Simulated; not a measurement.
Output of an unnamed-code run (abridged):

```
WARN output.stress: scf.convergence.dr2_threshold = 1e-7 eV (the SCF's general default) is looser than the 1.2e-9 eV advised for a printed stress (1e-10 eV for …
WARN output.stress: scf.exx.energy_threshold = 1e-6 eV is looser than the 1.2e-7 eV advised for a stress under a hybrid functional (1e-8 eV for each atom of …
WARN dft: RAYON_NUM_THREADS=1 ignored (pool sized by the plan → 1); use --threads N
Pseudopotentials: kind: paw
Pseudopotential: V, paw, valence charge 13
Pseudopotential: Bi, paw, valence charge 15
Pseudopotential: O, paw, valence charge 6
Crystal: 12 atoms, lattice volume = 143.211 Å³
Basis set: ecut = 420.4159175005146 eV, 2823 PW (Γ), exchange–correlation on 90×90×90 points (8 copies of the dense FFT grid, shifted against one another)
Bands: 64, of which v1, the nominal top of the filled ones, is band 52 counted from 1 (51 counted from 0)
Symmetry: 8 space group operations
Space group: I41/a (ITA 88), of the structure as read, at distance tolerance 5.2e-5 Å
k-points: 6 of 27
PAW frozen core: V, regenerated for the run's functional, and the local potential with it
PAW frozen core: Bi, regenerated for the run's functional, and the local potential with it
PAW frozen core: O, regenerated for the run's functional, and the local potential with it
Initial density: superposition of atomic densities (chi_scale 0.1, normalization cell, long waves kept (reshape's long-wave potential 0.01 eV rms))
Initial wavefunctions: pseudopotential atomic-orbital guess
Eigensolver: davidson
Functional: x = pbe(κ = 0.804, μ = 0.2195149727645171), c = pbe(β = 0.06672455060314922), warm-up for x = pbe(κ = 0.804, μ = 0.2195149727645171) + 0.25 (exact − pbe) at short range (hse, ω = 0.20786987370883472 Å⁻¹), c = pbe(β = [...]
   [... inner SCF lines left out ...]
SCF 1 stopped early in 5 iterations: F = -35165.962841 eV  dr2 = 2.53e-4
Functional: x = pbe(κ = 0.804, μ = 0.2195149727645171) + 0.25 (exact − pbe) at short range (hse, ω = 0.20786987370883472 Å⁻¹), c = pbe(β = 0.06672455060314922); HSE06 as pw.x's `hse` composes it (authors' and Libxc's form: `xc: wpbeh`)
Exchange kernel: α = 0.2500, screened, ω = 0.2079 Å⁻¹, Wigner–Seitz truncation, v(0) = 1033.1128 eV·Å³, q-mesh 3×3×3, nearest image of the exchange supercell L = 15.06 Å, pair-density grid 32×32×32, without the augmentation charges, whose exchange [...]
SCF 2 stopped early in 9 iterations: F = -35167.979885 eV  dr2 = 6.91e-6
hybrid outer 1: dexx = +6.975e-2 eV, tail = 2.63e-4 eV
Exchange kernel: α = 0.2500, screened, ω = 0.2079 Å⁻¹, Wigner–Seitz truncation, v(0) = 1033.1128 eV·Å³, q-mesh 3×3×3, nearest image of the exchange supercell L = 15.06 Å, pair-density grid 32×32×32, without the augmentation charges, whose exchange [...]
SCF 3 converged in 5 iterations: F = -35167.978556 eV  dr2 = 6.49e-9
hybrid outer 2: dexx = +4.248e-6 eV, tail = 1.07e-7 eV, Δε = 2.78e-3 eV (about 6.44e-5 eV left of the loop's levels), ΔF = 3.08e-2 eV/Å (tail 3.15e-3)
Exchange kernel: α = 0.2500, screened, ω = 0.2079 Å⁻¹, Wigner–Seitz truncation, v(0) = 1033.1128 eV·Å³, q-mesh 3×3×3, nearest image of the exchange supercell L = 15.06 Å, pair-density grid 32×32×32, without the augmentation charges, whose exchange [...]
SCF 4 converged in 2 iterations: F = -35167.978556 eV  dr2 = 2.73e-9
hybrid outer 3: dexx = +8.390e-9 eV, tail = 6.16e-9 eV, Δε = 2.51e-4 eV (about 5.82e-5 eV left of the loop's levels), ΔF = 3.98e-4 eV/Å (tail 2.36e-4)
hybrid SCF converged: 3 outer / 16 inner (+5 warm-up), last move |dexx| = 8.39e-9 eV, tail = 6.16e-9 eV
Stability not checked (fock_operator)
Free energy (F): -35167.978556 eV
Frozen-core exchange: fock
Harris-Foulkes:  -35167.978556 eV  (|F-HF|=1.75e-9)
Internal energy: -35167.978556 eV  (E = F + TS)
E sigma→0 (E₀):  -35167.978556 eV
Fermi energy:    10.979279 eV
--- Per-component energies (eV) ---
  E_band       = -804.891420
  E_kinetic    = 2454.659125
  E_local      = -7409.078447  (includes V_loc(G=0)·N_el)
  E_nonlocal   = 1380.081196
  E_hartree    = 2807.170296
  E_xc         = -894.743111
  E_vxc        = -1030.994142  (∫ρ·V_xc dr)
  E_exx        = -317.722314  (= α·E_x^exact, valence–valence)
  E_paw        = -24770.809454  (= ΣΔE_a)
  E_vpaw       = -1178.464884  (= ΣTr[D̂ρ^β])
  E_aug_tail   = 0.009034  (compensation charges beyond the density's cutoff)
  E_ewald      = -8417.272884
  E_core_change = -0.272000  (= ΣΔE_core)
  E_smearing   = -0.000000  (= −TS)
  E_closure    = 0.000002  (closes the sum)
  Σ components = -35167.978556   (vs F -35167.978556, Δ=0.00e0)
--- Forces (eV/Å), atoms counted from 1 ---
  atom   1  V     -0.00000000     0.00000000     0.00000000
  atom   2  V      0.00000000     0.00000000     0.00000000
  atom   3  Bi     0.00000000     0.00000000     0.00000000
  atom   4  Bi     0.00000000     0.00000000     0.00000000
  atom   5  O     -0.01940260     0.04096196    -0.07513027
  atom   6  O     -0.04096196    -0.01940260    -0.07513027
  atom   7  O      0.01940260    -0.04096196    -0.07513027
  atom   8  O      0.04096196     0.01940260    -0.07513027
  atom   9  O      0.01940260    -0.04096196     0.07513027
  atom  10  O      0.04096196     0.01940260     0.07513027
  atom  11  O     -0.01940260     0.04096196     0.07513027
  atom  12  O     -0.04096196    -0.01940260     0.07513027
  max |Σ_I F_I| component: 0.00e0 eV/Å
--- Stress (GPa, compression-positive) ---
        9.564045      -0.000000       0.000000
        0.000000       9.564045       0.000000
        0.000000       0.000000       9.535911
  P = ⅓ Tr σ = 9.5547 GPa (95.547 kbar)
  The stress holds the Pulay correction. Without it, at fixed plane waves, as pw.x and ABINIT print it: P = 9.2313 GPa
--- Band table (eV; the first three rows and the last of 6) ---
  k-point 0: bands = ["-60.1281", "-60.1268", "-32.4624", "-32.4624", "-32.4591", "-32.4591", "-32.4049", "-32.3874", "-14.4513", "-14.3564", "-14.3564", "-14.3447", "-14.3343", "-14.3230", "-14.3230", "-14.2707", "-14.2648", "-14.2525", "-11.5006", [...]
  k-point 1: bands = ["-60.1278", "-60.1271", "-32.4622", "-32.4618", "-32.4606", "-32.4601", "-32.4000", "-32.3912", "-14.4605", "-14.4185", "-14.3580", "-14.3407", "-14.3399", "-14.3097", "-14.2838", "-14.2650", "-14.2620", "-14.2494", "-10.8441", [...]
  k-point 2: bands = ["-60.1279", "-60.1270", "-32.4636", "-32.4628", "-32.4597", "-32.4579", "-32.4017", "-32.3901", "-14.4470", "-14.4118", "-14.3754", "-14.3484", "-14.3232", "-14.3137", "-14.2736", "-14.2677", "-14.2621", "-14.2462", "-11.0974", [...]
  k-point 5: bands = ["-60.1276", "-60.1273", "-32.4647", "-32.4643", "-32.4581", "-32.4568", "-32.3981", "-32.3936", "-14.4456", "-14.4150", "-14.4016", "-14.3967", "-14.2932", "-14.2797", "-14.2721", "-14.2596", "-14.2539", "-14.2452", "-10.6940", [...]
```

The structure:

```
CELL_PARAMETERS angstrom
     -2.51035     2.51035     5.68130
      2.51035    -2.51035     5.68130
      2.51035     2.51035    -5.68130
ATOMIC_POSITIONS crystal
  V  0.50000 0.50000 0.00000
  V  0.25000 0.75000 0.50000
  Bi 0.00000 0.00000 0.00000
  Bi 0.75000 0.25000 0.50000
  O  0.17085 0.56190 0.89101
  O  0.31190 0.92089 0.89105
  O  0.67089 0.27984 0.10899
  O  0.02984 0.42085 0.10895
  O  0.57915 0.68810 0.60899
  O  0.43810 0.32911 0.60895
  O  0.07911 0.97016 0.39101
  O  0.72016 0.82915 0.39105
```

What input produced this log?

Other spellings and defaults could give the same log, and not every line can be read from it. The input that was run (DFT, HSE06, plane waves, PAW files made with PBE):

Unnamed-code input:
```yaml
crystal:
  lattice:
    - [-2.51034600, 2.51034600, 5.68130300]
    - [2.51034600, -2.51034600, 5.68130300]
    - [2.51034600, 2.51034600, -5.68130300]
  atoms:
    - { symbol: V, position_ang: [0.00000000, 0.00000000, 5.68130300] }
    - { symbol: V, position_ang: [2.51034600, 0.00000000, 2.84065150] }
    - { symbol: Bi, position_ang: [0.00000000, 0.00000000, 0.00000000] }
    - { symbol: Bi, position_ang: [0.00000000, 2.51034600, 2.84065150] }
    - { symbol: O, position_ang: [3.21841419, 1.25507259, -0.89912301] }
    - { symbol: O, position_ang: [3.76561941, 0.70806819, 1.94152849] }
    - { symbol: O, position_ang: [-0.70806819, 1.25527341, 4.78217999] }
    - { symbol: O, position_ang: [1.25507259, -0.70806819, 1.94152849] }
    - { symbol: O, position_ang: [1.80227781, 1.25527341, 3.73977451] }
    - { symbol: O, position_ang: [1.25507259, 1.80227781, 0.89912301] }
    - { symbol: O, position_ang: [3.21841419, -1.25527341, 3.73977451] }
    - { symbol: O, position_ang: [1.25527341, 0.70806819, 6.58042601] }
basis:
  ecutwfc: 30.9 Ry
kpoints:
  mp_grid: { grid: [3, 3, 3] }
hamiltonian:
  xc: hse06
  pseudopotentials: { paw: { folder: ./paw }, kind: paw }
scf:
  occupations: { method: fermi_dirac, width: 0.0037 Ry }
output:
  forces: true
  eigenvalues: true
  stress: true
```

The starting cell comes from a database of computed structures (which also holds hypothetical and non-ambient phases and stackings), without a prior relaxation at this level. Its lattice was rescaled by a random factor within 2.5 % of one. Spin-orbit coupling is off. With a pressure of about 10 GPa the cell is away from its equilibrium volume at this level. The unnamed code's pressure includes its estimate of the finite-basis (Pulay) stress.

The unnamed code is a first-principles code.
